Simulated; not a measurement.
Ga₂Pt in the cubic Laves (MgCu2 type) structure (space group Fd-3m, No. 227; a hypothetical phase, not in the database extracts checked)

```
Ga2Pt
1.0
    0.00000     3.59655     3.59655
    3.59655     0.00000     3.59655
    3.59655     3.59655     0.00000
Ga Pt
4 2
Cartesian
  4.49569   4.49569   4.49569
  4.49569   2.69741   2.69741
  2.69741   4.49569   2.69741
  2.69741   2.69741   4.49569
  1.79827   1.79827   1.79827
  0.00000   0.00000   0.00000
```

All numbers come from PBEsol (plane waves to 420 eV, PAW, scalar-relativistic without spin-orbit coupling). Γ-centred 11×11×11 mesh, Fermi–Dirac width 0.05 eV.

| Item | Result |
|---|---|
| Volume per atom | 15.51 Å³ |
| Density | 11.94 g/cm³ |
| Band gap | zero |
| Total energy | -6623.271 eV/atom (σ→0; compares only within this code and set-up) |

Whether these cells are dynamically stable was not tested. All final runs are without spin polarisation.

The program is a code for electronic structure.
